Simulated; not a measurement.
# HF on beta-cristobalite SiO2(111) with single silanols

Surface: beta-cristobalite SiO2(111) with single silanols, 2x2 cell, lowest Si atoms H-capped and held; cell 10.3 x 10.3 Å at 60°; in-plane lattice constant set by hand; about 7 Å thick over the host's atoms, 24 atoms held. All values below come from PBE-D3(BJ) (plane waves to 420 eV, PAW). Sampling: 1x1x1 k points. The slab states were run without spin polarisation. Results hold for this slab, coverage and mesh. Electronic energies at 0 K: ends relaxed, saddle points by climbing-image NEB or a search from the band's top, no zero-point energy. The saddle order is not shown. The ends were relaxed from one prepared geometry each.

```csv
step,adsorption (eV),barrier (eV),reaction energy (eV),product desorption (eV),outcome
"HF replaces an OH group, which becomes water",-0.67,-,-0.44,0.69,"the path holds the step and a further gradual relaxation: its top lies 1.34 eV over the relaxed start, the energy is near +0.01 eV before the rise and -0.29 eV after the fall, and the fully relaxed end lies at -0.44 eV"
"HF opens a further Si-O bond of the cation that holds two F, starting from the product of an earlier step (HF opens an Si-O bond of the cation that holds one F)",-0.57,-,0.16,-,"the path holds the step and a further gradual relaxation: its top lies 1.31 eV over the relaxed start, the energy is near 0.00 eV before the rise and +0.31 eV after the fall, and the fully relaxed end lies at +0.16 eV"
```

Sign convention: final minus initial. Adsorption energies are against the free molecule and the surface state that the step starts from.

The cristobalite slab is an idealised model of a hydroxylated silica surface, not a relaxed bulk phase.
